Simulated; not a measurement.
CsSnBr3 (Pm-3m, No. 221, 5 atoms in the cell; start mp-27214), treated with r²SCAN (plane waves, PAW).

Run with plane-wave cutoff 560 eV, 6×6×6 k mesh, Fermi–Dirac smearing 0.01 eV, scalar-relativistic PAW data made under PBE.

Cell (relaxed at this level):

```cif
data_Br3CsSn
_chemical_formula_sum 'Cs1 Sn1 Br3'
_space_group_name_H-M_alt 'P 1'
_space_group_IT_number 1
_cell_length_a 5.82977
_cell_length_b 5.82977
_cell_length_c 5.82977
_cell_angle_alpha 90.000
_cell_angle_beta 90.000
_cell_angle_gamma 90.000
loop_
_space_group_symop_operation_xyz
  'x, y, z'
loop_
_atom_site_label
_atom_site_type_symbol
_atom_site_fract_x
_atom_site_fract_y
_atom_site_fract_z
_atom_site_occupancy
Cs1 Cs 0.00000 0.00000 0.00000 1
Sn1 Sn 0.50000 0.50000 0.50000 1
Br1 Br 0.50000 0.00000 0.50000 1
Br2 Br 0.00000 0.50000 0.50000 1
Br3 Br 0.50000 0.50000 0.00000 1
```

Problem. What does this level give for the band gap and direct gap at Γ?

Solution. 
- band gap = 0.65 eV
- direct gap at Γ = 5.78 eV

Spin–orbit coupling is not included.

Computed values are for the static lattice.

Cost on a shared machine: around 16 core-seconds (rough).

A start named mp-… is a Materials Project structure, which need not be a measured phase.

The program is a quantum-chemistry and plane-wave code.
